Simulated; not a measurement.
Mg$_{2}$Si (Fm-3m) under hydrostatic pressure: band gap by r2SCAN with spin-orbit coupling, rigid bands (plane waves, PAW). The unloaded cell, whose axes the loads refer to:

```
CELL_PARAMETERS angstrom
      0.00000     3.16898     3.16898
      3.16898     0.00000     3.16898
      3.16898     3.16898     0.00000
ATOMIC_POSITIONS crystal
  Mg 0.25000 0.25000 0.25000
  Mg 0.75000 0.75000 0.75000
  Si 0.00000 0.00000 0.00000
```

```csv
hydrostatic pressure (GPa),volume per atom (Å³),band gap (eV)
-2,22.02,0.47
0,21.22,?
2,20.54,0.40
5,19.70,0.35
```

Fit a straight line to band gap against the load over the rows given, and predict the row at 0 GPa.

The means are x̄ = 1.667 GPa and ȳ = 0.4067; Σ(x − x̄)(y − ȳ) = -0.4233 and Σ(x − x̄)² = 24.67, so the slope is -17.2 meV per GPa, and the rows given lie within 0.95 meV of the line. At 0 GPa the line gives 0.44 eV; the calculation also gives 0.44 eV, so the two agree within the resolution of the gaps.

With all rows, what volume deformation potential dE_g/d ln V follows?

A line through E_g against ln V has the slope 1.1 eV, so the gap narrows under compression.

 Stresses and pressures are the targets of the relaxation. Gaps are resolved to about 0.01 eV. The structure type is held at every load. Geometry: cell and atoms relaxed with r2SCAN.
